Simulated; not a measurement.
Checking a run of the unnamed code on CaB6 (Pm-3m, 7 atoms in the cell). The aim is a self-consistent single point with DFT, PBE, plane waves, default PAW files.

Cell that was meant: a = 4.1384 Å, b = 4.1384 Å, c = 4.1384 Å, α = 90.00°, β = 90.00°, γ = 90.00°.

Part of the input:

Unnamed-code input:
```yaml
basis:
  ecutwfc: 420.0
kpoints:
  mp_grid: { grid: [1, 1, 1] }
hamiltonian:
  xc: pbe
  pseudopotentials: { kind: paw }
```

Log, with long lists cut:

```
WARN dft: RAYON_NUM_THREADS=1 ignored (pool sized by the plan → 1); use --threads N
Pseudopotentials: kind: paw
   [... lines left out ...]
Bands: 21, of which v1, the nominal top of the filled ones, is band 14 counted from 1 (13 counted from 0)
Symmetry: 48 space group operations
Space group: Pm-3m (ITA 221), of the structure as read, at distance tolerance 4.1e-5 Å
k-points: 1
Initial density: superposition of atomic densities (neutral atoms: chi_scale 0, normalization atom), corrected by the library's trained network
Initial wavefunctions: pseudopotential atomic-orbital guess
Eigensolver: davidson
Functional: x = pbe(κ = 0.804, μ = 0.2195149727645171), c = pbe(β = 0.06672455060314922)
SCF iter   1: F=—  HF=-2750.104014 eV  |F-HF|=—  |Δ(HF+E_count)|=         —  Δρ=3.93e-2  dr2=1.15e0  ethr=1.77e-3  ⟨swp⟩=7.0  Hψ=126  notcnv=0
all-band conjugate gradients solve this SCF's bands
preconditioner: auto → Resta (q_TF=auto, 2.337 Å⁻¹)
SCF iter   2: F=—  HF=-2749.779054 eV  |F-HF|=—  |Δ(HF+E_count)|=   3.25e-1  Δρ=2.15e-2  dr2=3.29e-1  ethr=1.77e-3  ⟨swp⟩=3.0  Hψ=43  notcnv=0  defer=2
   [... lines left out ...]
SCF iter   5: F=—  HF=-2749.686802 eV  |F-HF|=—  |Δ(HF+E_count)|=   6.77e-4  Δρ=2.27e-4  dr2=4.70e-5  ethr=4.34e-6  ⟨swp⟩=2.0  Hψ=28  notcnv=0  defer=2
SCF iter   6: F=—  HF=-2749.686888 eV  |F-HF|=—  |Δ(HF+E_count)|=   8.63e-5  Δρ=4.30e-5  dr2=1.09e-6  ethr=1.68e-7  ⟨swp⟩=2.0  Hψ=29  notcnv=0  defer=2
SCF iter   7: F=-2749.686891 eV  HF=-2749.686891 eV  |F-HF|=1.12e-8  |Δ(HF+E_count)|=   2.99e-6  Δρ=4.07e-6  dr2=1.88e-8  ethr=3.57e-10  ⟨swp⟩=10.0  Hψ=129  notcnv=0
SCF 1 converged in 7 iterations: F = -2749.686891 eV  dr2 = 1.88e-8
Free energy (F): -2749.686891 eV
Internal energy: -2749.686891 eV  (E = F + TS)
E sigma→0 (E₀):  -2749.686891 eV
Fermi energy:    9.759524 eV
--- Forces (eV/Å), atoms counted from 1 ---
  atom   1  Ca    -0.00000000    -0.00000000     0.00000000
  atom   2  B      7.62537951     0.00000000    -0.00000000
  atom   3  B     -7.62537951    -0.00000000     0.00000000
  atom   4  B      0.00000000     7.62537951    -0.00000000
  atom   5  B     -0.00000000    -7.62537951     0.00000000
  atom   6  B     -0.00000000     0.00000000     7.62537951
  atom   7  B     -0.00000000     0.00000000    -7.62537951
--- Stress (GPa, compression-positive) ---
       11.412177       0.000000       0.000000
       -0.000000      11.412177       0.000000
        0.000000       0.000000      11.412177
  P = ⅓ Tr σ = 11.4122 GPa (114.122 kbar)
  The stress holds the Pulay correction. Without it, at fixed plane waves, as pw.x and ABINIT print it: P = 11.1295 GPa
```

Task: Can these results be used? Check the input.

Result: The run is not sound. The fault is a single k-point for a small cell. One k-point cannot sample how the bands change across the large Brillouin zone of a small cell, whether or not it is a metal. To fix it, use a converged k-point mesh. The run converged in 7 iterations without an error; against the sound input the free energy goes up by 789 meV/atom, the pressure goes from 1.03 to 11.41 GPa and the largest force goes from 0.005 to 7.625 eV/Å.

The sound input it was made from differs as follows (other fixes are possible):
```diff
-  mp_grid: { grid: [1, 1, 1] }
+  mp_grid: { grid: [8, 8, 8] }
```

With that input, the run converged in 6 iterations: free energy E − TS (on the zero of these files) -2755.2114 eV; pressure 1.03 GPa; largest force (vector length) 0.005 eV/Å (DFT, PBE, plane waves, default PAW files).

On the sound input: the starting cell comes from a database of computed structures (which also holds hypothetical and non-ambient phases and stackings), without a prior relaxation at this level. The unnamed code's pressure includes its estimate of the finite-basis (Pulay) stress.
